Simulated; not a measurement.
**Response to strain in AlAs**

Consider AlAs in the zinc blende structure (space group F-43m, No. 216; a = 5.677 Å). Axes: x, y, z lie along the cube axes.

Strains are applied to the cell and any free atomic positions relax.

All numbers come from r2SCAN, PAW, 500 eV (scalar-relativistic without spin-orbit coupling), earlier PAW set.

Candidates:
(a) isotropic strain +1.67 %
(b) uniaxial strain ε_yy = −0.81 %
(c) strain tensor (xx, yy, zz, yz, xz, xy) = (+2.45, −0.88, −0.45, +0.47, +0.14, +0.77) %
(d) isotropic strain −5.08 %

Notes on the quantities. energy relative to the base: free energy F.

Q: Order them by energy relative to the base, lowest first.

A: (b) uniaxial strain ε_yy = −0.81 % (+0.5 meV/atom), (c) strain tensor (xx, yy, zz, yz, xz, xy) = (+2.45, −0.88, −0.45, +0.47, +0.14, +0.77) % (+5.0 meV/atom), (a) isotropic strain +1.67 % (+13 meV/atom), (d) isotropic strain −5.08 % (+148 meV/atom)

No phonon test of stability was made.
